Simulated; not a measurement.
What uniaxial strain ε_zz = −2.25 % does to ZnSiP2

Take ZnSiP₂ in the chalcopyrite structure (space group I-42d, No. 122; a = 5.353 Å, c = 10.445 Å) as the base. Axes: x, y, z lie along a, b, c of the conventional cell.

Now apply this change: uniaxial strain ε_zz = −2.25 %, all other strain components held at zero; the atoms relax in the strained cell.

The values are results of PBEsol (plane waves to 420 eV, PAW, scalar-relativistic without spin-orbit coupling), not measurements. k-mesh 9×9×9 (Γ-centred); smearing 0.05 eV (Fermi–Dirac).

```tsv
quantity	base	changed	shift
space group	I-42d (No. 122)	I-42d (No. 122)	–
energy relative to the base (free energy F)	0 meV/atom	+4.3 meV/atom	+4.3 meV/atom
pressure (mean of the normal stresses, compression positive)	0.0 kbar	22.2 kbar	+22.13 kbar
band gap	1.16 eV	0.94 eV	-0.22 eV
gap character	direct at Γ	direct at Γ	–
width of the top valence band	1.30 eV	1.42 eV	+0.12 eV
electron mass	1.4 mₑ along c, 0.25 mₑ across (at Γ)	1.5 mₑ along z, 0.25 mₑ across (at Γ)	–
valence-band top at Γ (three highest levels, from the VBM)	0.00, -0.12, -0.12 eV	0.00, -0.23, -0.23 eV	–
stress (xx, yy, zz, yz, xz, xy; compression positive)	–	(1.68, 1.68, 3.28, 0.00, 0.00, 0.00) GPa	–
```

Effective masses come from finite differences of ±0.01 Å⁻¹. Whether these cells are dynamically stable was not tested.

The program is an electronic-structure code.
